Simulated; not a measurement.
**Li, element substitutions**

Consider Li in the bcc (W type) structure (space group Im-3m, No. 229; a = 3.476 Å).

Each row replaces one element on all its sites; cell and atoms are relaxed.

Level of theory: r2SCAN (plane waves to 500 eV, PAW, without spin-orbit coupling), earlier PAW set.

```
change   shortest interatomic distance     density
-------  -----------------------------  ----------
base                           3.011 Å  0.55 g/cm³
Li → Ba                        4.391 Å  3.50 g/cm³
Li → Sr                        4.171 Å  2.61 g/cm³
Li → H                         1.561 Å  0.57 g/cm³
```

Stability against distortions was not tested. This is not the structure that Sr has at room temperature and ambient pressure.

The program is a code for electronic structure.
